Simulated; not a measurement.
SiC (F-43m), PBE with spin-orbit coupling, rigid bands. Band gap 1.36 eV, N_c = 1.47e19 cm⁻³ and N_v = 1.43e20 cm⁻³ at 300 K, conductivity masses of 0.300 mₑ (electrons) and 0.706 mₑ (holes). Take k_BT = 0.02585 eV.

Find the intrinsic carrier density and the intrinsic Fermi level.

n_i = √(N_c N_v) exp(−E_g/2k_BT) = 4.58e19 × exp(−26.30) = 1.7e8 cm⁻³. The level lies (k_BT/2) ln(N_v/N_c) = 29 meV from mid-gap (positive towards the conduction band). Each 0.1 eV added to the gap lowers n_i by a factor of 6.9.

What built-in voltage has an abrupt junction with N_A = 1e16 and N_D = 1e18 cm⁻³, all dopants ionised?

V_bi = E_g/e − (k_BT/e) ln(N_c N_v/(N_A N_D)) = 1.36 − 0.02585 × 12.26 = 1.04 V, for the computed gap.

A film of it is 8 nm thick. Estimate the confinement energies in an infinite well.

ħ²π²/(2m t²) = 0.376 eV·nm²/(m/mₑ × t²) gives 19.6 meV for electrons and 8.32 meV for holes, so the gap would widen to about 1.39 eV. Finite barriers and nonparabolic bands lower this, and with several valleys or bands the heaviest mass along the normal sets the lowest level, not this average.

Rigid bands with the computed gap. PBE puts the gap of SiC well below the measured one, so the real n_i is lower by orders of magnitude and the real built-in voltage is higher; masses take one relaxation time for all states. Geometry: cell and atoms relaxed with PBEsol.
